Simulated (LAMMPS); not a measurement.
MD from the crystal across the composition of ZrO2 (fluorite) with a share x of Zr sites La and one O vacancy for every two La, which keeps the cell neutral; all at 1200 K and zero pressure. Enthalpies count from separated ions, so their change with x is not a mixing energy.

Model: classical MD, Buckingham potential of Lewis and Catlow, J. Phys. C 18, 1149 (1985), first set, used with rigid ions (no shells), PPPM sums, short-range terms cut at 10 Å, modified for these runs by an r^-4 repulsive force inside the short-range force's maximum; code LAMMPS.

```
x                       volume                                                                     state                   enthalpy  T (K)
----  ------------------------  ------------------------------------------------------------------------  -------------------------  -----
0.08  11.7550 ± 0.0007 Å³/atom                      slow or partial motion within 100 ps, no clear phase  -35.8385 ± 0.0007 eV/atom   1200
0.16    12.228 ± 0.001 Å³/atom                      slow or partial motion within 100 ps, no clear phase  -35.0367 ± 0.0007 eV/atom   1200
0.3     13.147 ± 0.001 Å³/atom  crystal with O moved off the starting sites; no diffusion seen in 100 ps  -33.5406 ± 0.0003 eV/atom   1200
```

Caution: the potential ionic pair potential lewis1985a is fitted to static crystal properties with a polarisable anion, which is rigid here.

Caution: the random arrangement on this lattice is imposed, and need not be a phase that exists in equilibrium.

Caution (row 0.3): a run this short can hold a crystal over, or a liquid under, the potential's own melting point, which these runs don't give.

States go by the mean squared displacement: a species diffuses where it passes 1.5 Å², still rises and gives D over 1e-6 cm²/s; a crystal has left its structure where atoms lie 0.35 Å off their sites on average or a cubic box changes its shape by 3 %, or the axial ratios of another lie 8 % off the starting cell's, which the potential's own relaxation can also do. "No clear phase" means only that the displacements fit neither rule: in those rows each Zr keeps the 12 cation neighbours of fluorite, so the cation lattice is still crystalline.

The ± values are statistical; the model's systematic error is not in them.
